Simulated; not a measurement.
Fermi-surface figures of metals: Ir (Fm-3m) under several functionals (unnamed code without spin-orbit coupling). The PBE cell:

Ir is modelled in the cubic space group Fm-3m (No. 225), the fcc (Cu type) structure, Pearson symbol cF4. Cell: a = 3.8690 Å, b = 3.8690 Å, c = 3.8690 Å, α = 90.00°, β = 90.00°, γ = 90.00°. Ir on 4a has 12 Ir at 2.736 Å (cuboctahedral). (Neighbours: up to the widest gap in distance over summed covalent radii, below 1.35, at either atom.)
(The calculation used a cell of 1 atom; values per cell refer to that cell.)

```
Functional  cell relaxed with  volume (Å³/atom)  density of states at the Fermi level per atom  Drude plasma energy  root-mean-square Fermi velocity  resistivity times mean free path
----------  -----------------  ----------------  ---------------------------------------------  -------------------  -------------------------------  --------------------------------
PBE                       PBE             14.48                                 0.94 states/eV              10.4 eV                     8.0 ×10⁵ m/s                   3.8 ×10⁻¹⁶ Ω·m²
PBEsol                 PBEsol             14.03                                 0.88 states/eV              10.8 eV                     8.4 ×10⁵ m/s                   3.7 ×10⁻¹⁶ Ω·m²
```

For the density of states at the Fermi level per atom, PBE gives 0.94 states/eV and PBEsol 0.88 states/eV: PBE lies 6 % above, in its larger cell.

Metals at this level; values at 300 K, both spins, means over directions. As a rough test of the mesh, the Fermi surface's area from every second k point differs by up to 3 %. The product of resistivity and mean free path takes one path for all states. Spin-orbit coupling is left out.
